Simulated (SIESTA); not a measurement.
# Several settings converged on a (001) slab of NaBr (cut from a parent of space group no. 225; 8 atoms in the cell)

```
NaBr
1.0
    4.20032     0.00000     0.00000
   -4.20032     4.20032     0.00000
    0.00000     0.00000    22.91019
Br Na
4 4
Direct
  0.00000   0.50000   0.43518
  0.00000   0.00000   0.30554
  0.00000   0.50000   0.69446
  0.00000   0.00000   0.56482
  0.00000   0.00000   0.43518
  0.00000   0.50000   0.30554
  0.00000   0.00000   0.69446
  0.00000   0.50000   0.56482
```

Base method: GGA PBE, numerical atomic orbitals TZP, PseudoDojo PBE standard norm-conserving potentials (rewritten from UPF to PSML) in SIESTA 5.4.2.

Base settings: XC.functional = GGA; XC.authors = PBE; potentials = PseudoDojo PBE standard; PAO.BasisSize = TZP; PAO.EnergyShift = 0.01 Ry; MeshCutoff = 350 Ry; kgrid.MonkhorstPack = 4 4 1; OccupationFunction = FD; ElectronicTemperature = 20 meV; MaxSCFIterations = 150.

**The vacuum**

The mesh stays at the base's, so the ladder's end is converged at best in this setting alone.

Only quantities that move along the ladder and can be compared are tabulated; forces are left out, as grid noise moves with the cell. At 3.0 Å the space between slabs is about the crystal's own layer spacing, so that row is nearly bulk NaBr, not a slab with free faces.

| vacuum between outermost atoms (Å) | free energy less the last step's (meV/atom) | gap on the mesh (eV) |
|---|---|---|
| 3.0 | -82.54 | 4.264 |
| 4.0 | -47.59 | 4.050 |
| 5.0 | -19.01 | 3.952 |
| 6.0 | -4.56 | 4.000 |
| 7.0 | -0.85 | 4.154 |
| 8.0 | -0.65 | 4.265 |
| 10.0 | -0.27 | 4.276 |
| 12.0 | -0.20 | 4.276 |
| 14.0 | 0.00 | 4.276 |
| 17.0 | -0.07 | 4.276 |
| 20.0 | 0.01 | 4.276 |
| 25.0 | -0.43 | 4.276 |
| 30.0 | 0.00 | 4.276 |

Smallest vacuum between outermost atoms (Å) that holds the free energy within 1 meV/atom of the last step, with all finer ones: 7.0; the step before is off by 4.6 meV/atom.

Smallest vacuum between outermost atoms (Å) that holds the gap on the mesh within 0.02 eV of the last step, with all finer ones: 8.0; the step before is off by 0.12 eV.

**The cutoff of the real-space grid**

The k-mesh stays at the base's, so the ladder's end is converged at best in this setting alone.

Only quantities that move along the ladder and can be compared are tabulated.

```tsv
MeshCutoff	free energy less the last step's (meV/atom)	largest difference of a force vector from the last step's (eV/Å)
175 Ry (201 Ry used)	-9.19	0.012
210 Ry (234 Ry used)	-4.24	0.070
245 Ry (281 Ry used)	-2.64	0.083
298 Ry (383 Ry used)	-1.03	0.009
350 Ry (367 Ry used)	-1.71	0.045
420 Ry (422 Ry used)	-0.88	0.050
525 Ry (627 Ry used)	-0.17	0.021
700 Ry (767 Ry used)	0.00	0.000
```

Lowest requested MeshCutoff that holds the free energy within 2 meV/atom of the last step, with all higher ones: 298 Ry (383 Ry used); the step before is off by 2.6 meV/atom. By the cutoff used, this grid is finer than the one that 350 Ry gives (367 Ry used).

Coarsest MeshCutoff that holds the forces within 0.01 eV/Å: not settled: the last two steps still differ by 0.021 eV/Å, over half the tolerance, so the ladder does not show it.

On the base run: the starting cell has typed, rounded lattice constants, without a prior relaxation at this level. The slab is cut from that crystal, and its faces are unrelaxed. Its lattice was rescaled by up to half a per cent. Spin polarisation is off, as suits a closed-shell ionic salt; a gap of a slab can lie between surface states. Values carry the incompleteness of an atom-centred basis.

Left out of this page: 1 run of the series outside the window shown, repeating another row's setting, or not comparable.
